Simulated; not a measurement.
Defect: F-vacancy pair (F on one host O site, one O site vacant) in monoclinic HfO2, charge state +3. The step: the F atom itself jumps into the vacancy (F-vacancy distance between ideal sites 2.55 Å throughout); the atom moves 1.77 Å along (0.33, 0.07, 0.13) of the unit cell; the moving atom starts with neighbours Hf at 2.16, Hf at 2.19, Hf at 2.50; O at 2.69, O at 2.72, O at 2.73 Å and ends with Hf at 2.16, Hf at 2.23, Hf at 2.58, Hf at 2.59; O at 2.53, O at 2.57, O at 2.64, O at 2.74 Å. A PBE band (plane-wave PAW, the Γ point alone, 96 host sites, 22 SCF runs with any check of the saddle's order, static, no finite-size correction) gives a forward barrier of 0.057 eV. The saddle point's order was not checked. The charge state is imposed; whether it is stable for some Fermi level was not computed. Forms of the defect that were not tried may lie lower. The start lies 0.69 eV above the lowest site run (PBE).

Single points at the band's start and saddle point can refine it. Rough cost of one point, in units of the band's mean SCF on the same machine:

```json
[
 {"Level": "PBE, a 2×2×2 k-point mesh shifted by half a step", "Cost of one point": "about 10"},
 {"Level": "r2SCAN at 500 eV, the Γ point alone", "Cost of one point": "about 2"}
]
```

**Question.** Which of these move the barrier by more than 0.1 eV, and how far does each move it?

**Answer.** Not one does. PBE, a 2×2×2 k-point mesh shifted by half a step: 0.00 eV; r2SCAN at 500 eV, the Γ point alone: -0.01 eV. Each functional is compared with PBE at the same k-points.

The program is a quantum-chemistry and plane-wave code.
